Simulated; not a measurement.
## TiO2 (Pbcn, No. 60, 12 atoms in the cell; start mp-1439; high-pressure phase)

Method: dielectric-dependent PBEsol hybrid (plane waves, PAW).

Run with plane-wave cutoff 460 eV, 6×4×6 k mesh (along the axes of the cell as run), Fermi–Dirac smearing 0.01 eV, no spin polarisation, scalar-relativistic PAW data made under PBE.

Cell (relaxed with PBEsol):

```cif
data_O8Ti4
_chemical_formula_sum 'Ti4 O8'
_space_group_name_H-M_alt 'P 1'
_space_group_IT_number 1
_cell_length_a 4.53836
_cell_length_b 5.49526
_cell_length_c 4.87893
_cell_angle_alpha 90.000
_cell_angle_beta 90.000
_cell_angle_gamma 90.000
loop_
_space_group_symop_operation_xyz
  'x, y, z'
loop_
_atom_site_label
_atom_site_type_symbol
_atom_site_fract_x
_atom_site_fract_y
_atom_site_fract_z
_atom_site_occupancy
Ti1 Ti 0.50000 0.67521 0.75000 1
Ti2 Ti 0.50000 0.32479 0.25000 1
Ti3 Ti 0.00000 0.82479 0.25000 1
Ti4 Ti 0.00000 0.17521 0.75000 1
O1 O 0.72840 0.61817 0.08120 1
O2 O 0.27160 0.38183 0.91880 1
O3 O 0.77160 0.88183 0.58120 1
O4 O 0.22840 0.11817 0.41880 1
O5 O 0.22840 0.88183 0.91880 1
O6 O 0.77160 0.11817 0.08120 1
O7 O 0.27160 0.61817 0.41880 1
O8 O 0.72840 0.38183 0.58120 1
```

```
Quantity                                                                     Result
-------------------------------------------  --------------------------------------
band gap                                     3.84 eV (on the SCF k mesh) (indirect)
smallest direct gap on the k points sampled                                 3.90 eV
```

Note: cell and atoms aren't relaxed at this level (largest force component 0.04 eV/Å, pressure -3.5 GPa).

Computed values are for the static lattice.

Cost on a shared machine: about 12 core-minutes (a rough figure).

A start named mp-… is a Materials Project structure, which need not be a measured phase.

The program is a quantum-chemistry and plane-wave code.
